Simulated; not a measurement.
Given:

```
CELL_PARAMETERS angstrom
      3.18239     0.00000     0.00000
      0.00000     3.18239     0.00000
      1.59119    -1.59119     2.29908
ATOMIC_POSITIONS crystal
  N  0.25000 0.25000 0.50000
  Ga 0.00000 0.00000 0.00000
```

No spin polarisation.

Level of theory: DFT with PBE, PAW potentials and a 420 eV plane-wave cutoff, no spin-orbit coupling, earlier PAW set. Γ-centred 12×12×12 mesh, Fermi–Dirac width 0.05 eV.

### Question
Predict the electron mass and gap character.

### Answer
The electron mass comes out as 0.15 mₑ (at Γ) and the gap character is direct at Γ.

The cells carry an imposed strain or load. Masses are band curvatures over ±0.01 Å⁻¹ around the edge. No phonon test of stability was made. The cell was made from GaN in the zinc blende structure (space group F-43m, No. 216) by this change: biaxial strain −1.06 %, plane normal [001], relaxed out of plane. This is not the structure that GaN has at room temperature and ambient pressure.
